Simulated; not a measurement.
**Unnamed-code run on Y (P1, 4 atoms in the cell): self-consistent single point**

Computed with PBE, harder PAW files (source: dft) (plane waves; the unnamed code).

Input as run:

Unnamed-code input:
```yaml
# Y
crystal:
  lattice:
    - [3.621222, 0.000000, 0.000000]
    - [-1.810611, 3.136070, 0.000000]
    - [0.000000, 0.000000, 11.651305]
  atoms:
    - { symbol: Y, position: [-0.000356, -0.000470, -0.000466] }
    - { symbol: Y, position: [0.001699, -0.004604, 0.500014] }
    - { symbol: Y, position: [0.334482, 0.669764, 0.250243] }
    - { symbol: Y, position: [0.664175, 0.335309, 0.750209] }
basis:
  ecutwfc: 30.9 Ry
kpoints:
  mp_grid:
    grid: [9, 9, 3]
hamiltonian:
  xc: pbe
  pseudopotentials:
    kind: paw
    source: dft
scf:
  occupations:
    method: cold
    width: 0.0073 Ry
output:
  forces: true
  eigenvalues: true
  stress: true
```

Output, abridged:

```
Pseudopotentials: kind: paw
Pseudopotential: Y, paw, valence charge 11
Crystal: 4 atoms, lattice volume = 132.317 Å³
Basis set: ecut = 420.4159175005146 eV, 2547 PW (Γ), exchange–correlation on 50×50×160 points (8 copies of the dense FFT grid, shifted against one another)
Bands: 27, of which v1, the nominal top of the filled ones, is band 22 counted from 1 (21 counted from 0)
Symmetry: 1 space group operations
Space group: P1 (ITA 1), of the structure as read, at distance tolerance 5.1e-5 Å
k-points: 122 of 243 (time reversal used)
Initial density: superposition of atomic densities (chi_scale 0.1, normalization cell)
Initial wavefunctions: pseudopotential atomic-orbital guess
Eigensolver: davidson
Functional: x = pbe(κ = 0.804, μ = 0.2195149727645171), c = pbe(β = 0.06672455060314922)
SCF iter   1: F=—  HF=-15396.968653 eV  |F-HF|=—  |Δ(HF+E_count)|=         —  Δρ=1.22e-2  dr2=3.31e-1  ethr=3.10e-3  ⟨swp⟩=4.4  Hψ=14184  notcnv=0
all-band conjugate gradients solve this SCF's bands
preconditioner: auto → Kerker (q_TF=auto, 2.271 Å⁻¹)
SCF iter   2: F=—  HF=-15396.915283 eV  |F-HF|=—  |Δ(HF+E_count)|=   5.34e-2  S|Δr|=    0.00e0  Δρ=7.88e-3  dr2=1.37e-1  ethr=7.52e-4  ⟨swp⟩=1.9  Hψ=4568  notcnv=0  defer=30
SCF iter   3: F=—  HF=-15396.884412 eV  |F-HF|=—  |Δ(HF+E_count)|=   3.09e-2  S|Δr|=    0.00e0  Δρ=1.36e-3  dr2=2.45e-3  ethr=3.12e-4  ⟨swp⟩=2.4  Hψ=5704  notcnv=0  defer=30
SCF iter   4: F=—  HF=-15396.884410 eV  |F-HF|=—  |Δ(HF+E_count)|=   2.23e-6  S|Δr|=    0.00e0  Δρ=3.09e-4  dr2=7.80e-4  ethr=5.57e-6  ⟨swp⟩=1.4  Hψ=3405  notcnv=0  defer=30
SCF iter   5: F=—  HF=-15396.884395 eV  |F-HF|=—  |Δ(HF+E_count)|=   1.50e-5  S|Δr|=    0.00e0  Δρ=7.08e-5  dr2=1.27e-5  ethr=1.77e-6  ⟨swp⟩=1.1  Hψ=3280  notcnv=0  defer=30
SCF iter   6: F=—  HF=-15396.884386 eV  |F-HF|=—  |Δ(HF+E_count)|=   9.23e-6  S|Δr|=    0.00e0  Δρ=2.26e-5  dr2=1.17e-6  ethr=2.89e-8  ⟨swp⟩=2.0  Hψ=3871  notcnv=0  defer=30
SCF iter   7: F=—  HF=-15396.884386 eV  |F-HF|=—  |Δ(HF+E_count)|=   8.73e-8  S|Δr|=    0.00e0  Δρ=7.65e-6  dr2=1.85e-7  ethr=2.66e-9  ⟨swp⟩=2.0  Hψ=3820  notcnv=0  defer=30
SCF iter   8: F=-15396.884386 eV  HF=-15396.884386 eV  |F-HF|=1.46e-8  |Δ(HF+E_count)|=   1.37e-8  S|Δr|=    0.00e0  Δρ=1.59e-6  dr2=1.74e-8  ethr=2.27e-10  ⟨swp⟩=6.9  Hψ=11561  notcnv=0
SCF 1 converged in 8 iterations: F = -15396.884386 eV  dr2 = 1.74e-8
SCF converged after 8 iterations
Stability not checked (fill_not_monotonic)
Free energy (F): -15396.884386 eV
Harris-Foulkes:  -15396.884386 eV  (|F-HF|=1.46e-8)
Internal energy: -15396.877461 eV  (E = F + TS)
E sigma→0 (E₀):  -15396.882078 eV
Entropy (-TS):   -0.006925 eV (-1.731 meV/atom)
Fermi energy:    9.443979 eV
Step filling:    the computed levels leave a gap of 0.0158 eV = 0.2 smearing widths
--- Per-component energies (eV) ---
  E_band       = -484.447209
  E_kinetic    = 1396.771340
  E_local      = -3282.147815  (includes V_loc(G=0)·N_el)
  E_nonlocal   = 829.722047
  E_hartree    = 736.025510
  E_xc         = -1038.301957
  E_vxc        = -934.968902  (∫ρ·V_xc dr)
  E_paw        = -10903.770670  (= ΣΔE_a, less E_core_relax)
  E_vpaw       = 34.125752  (= ΣTr[D̂ρ^β], less what the cores' own moments, if any, meet on the grid)
  E_core_relax = -0.000013  (the energy of the cores' relaxation)
  E_aug_tail   = -0.000500  (compensation charges beyond the density's cutoff)
  E_ewald      = -3135.175402
  E_smearing   = -0.006925  (= −TS)
  E_closure    = 0.000000  (closes the sum)
  Σ components = -15396.884386   (vs F -15396.884386, Δ=0.00e0)
--- Forces (eV/Å), atoms counted from 1 ---
  atom   1  Y     -0.00799889     0.01085208     0.02410779
  atom   2  Y     -0.02241927     0.02346943     0.00706280
  atom   3  Y      0.01001358    -0.01886059    -0.01639045
  atom   4  Y      0.02040490    -0.01546105    -0.01477991
  max |Σ_I F_I| component: 3.19e-7 eV/Å
--- Stress (GPa, compression-positive) ---
       -0.749737       0.012513      -0.002018
        0.012513      -0.757040       0.001010
       -0.002018       0.001010      -0.721824
  P = ⅓ Tr σ = -0.7429 GPa (-7.429 kbar)
  The stress holds the Pulay correction. Without it, at fixed plane waves, as pw.x and ABINIT print it: P = -0.7449 GPa
--- Band table (eV; the first three rows and the last of 122) ---
  k-point 0: bands = ["-33.2517", "-33.2232", "-33.2145", "-33.1858", "-13.5176", "-13.2605", "-13.2341", "-13.0516", "-13.0505", "-13.0140", "-13.0134", "-13.0125", "-13.0110", "-12.9743", "-12.9735", "-12.9620", "4.7581", "6.1182", "6.1340", [...]
  k-point 1: bands = ["-33.2476", "-33.2354", "-33.2022", "-33.1901", "-13.4822", "-13.3846", "-13.1063", "-13.0466", "-13.0456", "-13.0322", "-13.0311", "-13.0010", "-12.9940", "-12.9934", "-12.9793", "-12.9785", "4.9304", "5.4181", "6.8673", [...]
  k-point 2: bands = ["-33.2456", "-33.2188", "-33.2101", "-33.1831", "-13.4965", "-13.2680", "-13.2438", "-13.0961", "-13.0662", "-13.0455", "-13.0452", "-13.0248", "-13.0223", "-13.0200", "-12.9807", "-12.9704", "5.0194", "6.3466", "6.3617", [...]
  k-point 121: bands = ["-33.1978", "-33.1911", "-33.1759", "-33.1708", "-13.4388", "-13.4186", "-13.3920", "-13.3670", "-13.2403", "-13.1905", "-13.1563", "-13.1401", "-13.1128", "-13.0822", "-13.0546", "-13.0445", "7.4156", "7.5860", "8.1373", [...]
```

The run converged in 8 iterations.

The starting cell was generated: these elements placed on a structure prototype, without a prior relaxation; it need not be a known phase or ordering of this composition. Its atoms were displaced at random from the sites of space group no. 194. The unnamed code's pressure includes its estimate of the finite-basis (Pulay) stress.
